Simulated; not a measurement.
A 64-atom cell of In on the Ga site in zinc-blende GaP, charge 0, off equilibrium (a step of a relaxation). Method: PBE, PAW (plane waves to 420 eV). 2×2×2 shifted k-points, no spin polarisation. The relaxation began from host sites, with small random moves. Other starts of this defect can end lower.

```
64
Lattice="11.015 0.000 0.000 0.000 0.000 -11.015 0.000 11.015 0.000" Properties=species:S:1:pos:R:3 pbc="T T T"
In     0.017    -0.007     0.058
Ga    -0.016     2.774    -2.751
Ga     2.800     2.769    -0.026
Ga     2.773    -0.035    -2.792
P      1.379     4.132    -1.380
P      1.377     1.379    -4.129
P      4.137     1.372    -1.388
P      4.132     4.130    -4.134
Ga    -0.003     5.504     0.006
Ga    -0.031     8.241    -2.780
Ga     2.789     8.215    -0.027
Ga     2.746     5.499    -2.765
P      1.452     9.566    -1.463
P      1.381     6.876    -4.141
P      4.147     6.865    -1.391
P      4.145     9.626    -4.148
Ga     0.004    -0.004    -5.502
Ga    -0.001     2.767    -8.216
Ga     2.747     2.757    -5.502
Ga     2.801    -0.022    -8.240
P      1.389     4.141    -6.875
P      1.470     1.453    -9.554
P      4.142     1.389    -6.875
P      4.141     4.138    -9.632
Ga     0.003     5.515    -5.514
Ga     0.023     8.235    -8.257
Ga     2.752     8.251    -5.516
Ga     2.763     5.507    -8.262
P      1.386     9.635    -6.882
P      1.382     6.879    -9.640
P      4.132     6.880    -6.885
P      4.135     9.625    -9.636
Ga     5.500     0.000     0.007
Ga     5.504     2.763    -2.758
Ga     8.232     2.779    -0.022
Ga     8.230     0.022    -2.795
P      6.872     4.149    -1.391
P      6.875     1.387    -4.146
P      9.580     1.451    -1.454
P      9.636     4.143    -4.143
Ga     5.514     5.508     0.003
Ga     5.514     8.257    -2.764
Ga     8.213     8.248    -0.014
Ga     8.268     5.510    -2.767
P      6.883     9.643    -1.383
P      6.885     6.885    -4.137
P      9.636     6.876    -1.378
P      9.635     9.634    -4.138
Ga     5.507    -0.001    -5.518
Ga     5.511     2.757    -8.257
Ga     8.267     2.761    -5.510
Ga     8.223     0.028    -8.238
P      6.888     4.132    -6.885
P      6.883     1.379    -9.642
P      9.638     1.379    -6.876
P      9.639     4.127    -9.637
Ga     5.511     5.505    -5.511
Ga     5.511     8.253    -8.265
Ga     8.265     8.252    -5.515
Ga     8.268     5.496    -8.259
P      6.880     9.627    -6.881
P      6.882     6.874    -9.626
P      9.634     6.876    -6.881
P      9.557     9.561    -9.566
```

Q: Which atoms (counted from 1) feel the largest forces, and how much energy is released by the end of this relaxation?

A: 
```tsv
atom	Fx	Fy	Fz	size (eV/Å)
In1	-0.02	0.06	-0.43	0.43
P39	-0.16	-0.22	0.21	0.34
```
Relaxation lowers the energy by 0.062 eV.
